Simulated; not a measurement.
TiO2: S on a O site, symmetric start

Consider a 12-atom supercell of TiO2 in the anatase structure (space group I4_1/amd, No. 141; a = 3.778 Å, c = 9.584 Å) at its relaxed geometry.

Now apply this change: a neutral S on a O site, symmetric start, atoms relaxed at fixed cell.

Method: r2SCAN, PAW, cutoff 500 eV, scalar-relativistic without spin-orbit coupling. k-mesh 5×5×5 (Γ-centred); smearing 0.01 eV (Fermi–Dirac).

| quantity | base | changed | shift |
|---|---|---|---|
| pressure | 0.0 GPa | 18.4 GPa | +18.4 GPa |

Final structure:

```
CELL_PARAMETERS angstrom
     -3.77787     3.77787     0.00000
      1.88893    -1.88893     4.79189
      3.77787     3.77787     0.00000
ATOMIC_POSITIONS crystal
  Ti 0.50180 0.00360 0.00000
  Ti 0.01243 0.02486 0.50000
  Ti 0.95474 0.48031 0.27600
  Ti 0.52557 0.48031 0.72400
  S  0.26443 0.52886 0.00000
  O  0.80967 0.61935 0.50000
  O  0.75271 0.08595 0.29016
  O  0.33324 0.08595 0.70984
  O  0.18441 0.92864 0.22376
  O  0.74423 0.92864 0.77624
  O  0.70575 0.41150 0.00000
  O  0.21102 0.42204 0.50000
```

In so small a cell the defect repeats every few ångströms: this is an ordered compound, not a dilute defect. The defect started on the symmetric site and kept its symmetry, so it may sit on a saddle. Seeded moments were not kept for S on a O site. Spin-polarised in the final run: S on a O site; the other runs are not. The defect cell is spin-polarised and ends with 0.0 μB.
